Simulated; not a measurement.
Take BeBr₂ (space group Ibam, No. 72; made of chains) as the base.

```xyz
6
Lattice="-2.9365 5.3998 2.7575 2.9365 -5.3998 2.7575 2.9365 5.3998 -2.7575" Properties=species:S:1:pos:R:3 pbc="T T T"
Be     0.0000     0.0000     1.3787
Be     0.0000     0.0000     4.1362
Br     1.1961     1.1965     0.0000
Br     1.7404     4.2034     2.7575
Br     1.1961    -1.1965     2.7575
Br     1.7404     6.5963     0.0000
```

Levels (PAW): PBEsol (420 eV, scalar-relativistic without spin-orbit coupling); r2SCAN (500 eV, no spin-orbit coupling); HSE06 (420 eV, no spin-orbit coupling).

At the geometry relaxed with PBEsol, these levels gave the following band gaps, in shuffled order: (a) 6.54 eV, (b) 5.17 eV, (c) 5.99 eV.

Question: Match each gap to its level.

Answer: (a) HSE06; (b) PBEsol; (c) r2SCAN.

Single points use the geometry relaxed with PBEsol. The hybrid gap comes from the SCF mesh plus the semilocal run's edge points and a few special points and is an upper bound. No phonon test of stability was made. No dispersion term is included in the PBEsol runs.
